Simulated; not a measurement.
An unnamed-code run: Pb with a change (uniaxial strain ε_zz = −2.18 %); PBE (unnamed code, PAW, no spin-orbit coupling).

Input:

Unnamed-code input:
```yaml
crystal:
  lattice:
    - [0, 2.5169603945, 2.4620906579]
    - [2.5169603945, 0, 2.4620906579]
    - [2.5169603945, 2.5169603945, 0]
  atoms:
    - { symbol: Pb, position: [0, 0, 0] }
basis: { ecutwfc: 420, ecutrho_ratio: 4, xc_grid: 2, fft_grid_basis: typed }
kpoints: { mp_grid: { grid: [16, 16, 16] } }
hamiltonian:
  xc: pbe
  dispersion: none
  pseudopotentials: { kind: paw }
scf: { occupations: { method: fermi_dirac, width: 0.05 }, convergence: { dr2_threshold: 0.0000000001 } }
relax: { f_tol: 0.005, max_steps: 50 }
output: { forces: true, stress: true }
checkpoint: { write: state.ck, write_every: 1000 }
```

Output:

```
Relaxation: its limit of steps is 50 (relax.max_steps)
WARN dft: RAYON_NUM_THREADS=2 ignored (pool sized by the plan → 2); use --threads N
Pseudopotentials: kind: paw
Pseudopotential: Pb, paw, valence charge 14
Functional definition: PBE
Crystal: 1 atoms, lattice volume = 31.195 Å³
Basis set: ecut = 420 eV, 601 PW (Γ), exchange–correlation on 48×48×48 points (8 copies of the dense FFT grid, shifted against one another)
Bands: 11, of which v1, the nominal top of the filled ones, is band 7 counted from 1 (6 counted from 0)
Symmetry: 16 space group operations
Space group: I4/mmm (ITA 139), of the structure as read, at distance tolerance 3.1e-5 Å
k-points: 349 of 4096
Initial density: superposition of atomic densities (neutral atoms: chi_scale 0, normalization atom), corrected by the library's trained network
Initial wavefunctions: pseudopotential atomic-orbital guess
Eigensolver: davidson
Functional: x = pbe(κ = 0.804, μ = 0.2195149727645171), c = pbe(β = 0.06672455060314922)
SCF iter   1: F=—  HF=-11906.415351 eV  |F-HF|=—  |Δ(HF+E_count)|=         —  Δρ=4.45e-4  dr2=3.56e-5  ethr=1.77e-3  ⟨swp⟩=5.9  Hψ=25691  notcnv=0
all-band conjugate gradients solve this SCF's bands
preconditioner: auto → none
SCF iter   2: F=—  HF=-11906.414919 eV  |F-HF|=—  |Δ(HF+E_count)|=   4.32e-4  Δρ=3.28e-4  dr2=1.81e-5  ethr=2.54e-7  ⟨swp⟩=2.8  Hψ=10503  notcnv=0  defer=9
SCF iter   3: F=—  HF=-11906.414933 eV  |F-HF|=—  |Δ(HF+E_count)|=   1.42e-5  Δρ=9.62e-5  dr2=1.55e-6  ethr=1.30e-7  ⟨swp⟩=2.9  Hψ=6246  notcnv=0  defer=9
SCF iter   4: F=—  HF=-11906.414937 eV  |F-HF|=—  |Δ(HF+E_count)|=   3.76e-6  Δρ=2.31e-5  dr2=1.99e-7  ethr=1.11e-8  ⟨swp⟩=2.0  Hψ=4489  notcnv=0  defer=9
SCF iter   5: F=—  HF=-11906.414937 eV  |F-HF|=—  |Δ(HF+E_count)|=   3.05e-8  Δρ=5.23e-6  dr2=1.18e-8  ethr=1.42e-9  ⟨swp⟩=2.1  Hψ=5895  notcnv=0  defer=9
SCF iter   6: F=—  HF=-11906.414937 eV  |F-HF|=—  |Δ(HF+E_count)|=   5.93e-9  Δρ=1.14e-6  dr2=5.74e-10  ethr=8.43e-11  ⟨swp⟩=2.2  Hψ=6114  notcnv=0  defer=9
SCF iter   7: F=-11906.414937 eV  HF=-11906.414937 eV  |F-HF|=3.27e-11  |Δ(HF+E_count)|=  3.40e-10  Δρ=2.49e-7  dr2=2.81e-11  ethr=1.00e-12  ⟨swp⟩=4.6  Hψ=12772  notcnv=0
SCF 1 converged in 7 iterations: F = -11906.414937 eV  dr2 = 2.81e-11
relax step   1: F+E_penalty+E_count = -11906.41493662 eV  Δ(F+E_penalty+E_count) = +0.000e0 eV  max|allowed force component| = 0.000e0 eV/Å  Δτ_max = 0.0000 Å  (7 SCF iters, accepted)
SCF converged after 7 iterations
Free energy (F): -11906.414937 eV
Harris-Foulkes:  -11906.414937 eV  (|F-HF|=3.27e-11)
Internal energy: -11906.411111 eV  (E = F + TS)
E sigma→0 (E₀):  -11906.413024 eV
Entropy (-TS):   -0.003825 eV (-3.825 meV/atom)
Fermi energy:    10.604061 eV
--- Per-component energies (eV) ---
  E_band       = -42.268937
  E_kinetic    = 288.670574
  E_local      = -1033.893831  (includes V_loc(G=0)·N_el)
  E_nonlocal   = 349.543546
  E_hartree    = 410.223596
  E_xc         = -220.694216
  E_vxc        = -132.378722  (∫ρ·V_xc dr)
  E_paw        = -10405.511399  (= ΣΔE_a)
  E_vpaw       = -334.657536  (= ΣTr[D̂ρ^β])
  E_aug_tail   = 0.000049  (compensation charges beyond the density's cutoff)
  E_ewald      = -1294.749432
  E_smearing   = -0.003825  (= −TS)
  E_closure    = 0.000000  (closes the sum)
  Σ components = -11906.414937   (vs F -11906.414937, Δ=0.00e0)
  [band-id]    e_kinetic+e_local+e_nonlocal+2·e_hartree+e_vxc+e_vpaw+e_augmentation_tail = -42.268726   (vs E_band -42.268937, Δ=2.11e-4)
--- Forces (eV/Å), atoms counted from 1 ---
  atom   1  Pb    -0.00000000    -0.00000000     0.00000000
  max |Σ_I F_I| component: 3.94e-31 eV/Å
--- Stress (GPa, compression-positive) ---
        0.819884       0.000000       0.000000
        0.000000       0.819884       0.000000
        0.000000       0.000000       1.223281
  P = ⅓ Tr σ = 0.9544 GPa (9.544 kbar)
  The stress holds the Pulay correction. Without it, at fixed plane waves, as pw.x and ABINIT print it: P = 0.9318 GPa
  The stress includes an estimate of the error left by incomplete SCF convergence (largest component -0.0003 GPa).
--- Band table ---
  band table: none
--- Relaxed structure (1 steps of the walk, 1 accepted, 0 SCFs on fresh bases) ---
  F+E_penalty+E_count = -11906.41493662 eV   max|allowed force component| = 0.000e0 eV/Å
  atoms:
    - { symbol: Pb, position: [0.0, 0.0, 0.0] }
```

Without a gap, meshes like the base's 16×16×16 leave anisotropic stresses uncertain by several tenths of a GPa, and small strain energies with them. No phonon test of stability was made. The cell was made from Pb in the fcc (Cu type) structure (space group Fm-3m, No. 225) by this change: uniaxial strain ε_zz = −2.18 %.
